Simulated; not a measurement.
System: spinel CdAl₂O₄. Method: r²SCAN+rVV10 (PAW).

Numerical settings: plane-wave cutoff 560 eV, 8×8×8 k mesh, Fermi–Dirac smearing 0.01 eV, scalar-relativistic PAW data made under PBE.

Computed at the level's own relaxed cell.

What does this level give for the band gap, bulk modulus B0, pressure derivative B′ of the bulk modulus and lattice parameter a?


- band gap = 3.40 eV
- bulk modulus B0 = 199 GPa
- pressure derivative B′ of the bulk modulus = 4.2
- lattice parameter a = 8.357 Å

Spin–orbit coupling is not included.

Cost on a shared machine: very roughly 17 core-minutes.

The program is a quantum-chemistry and plane-wave code.
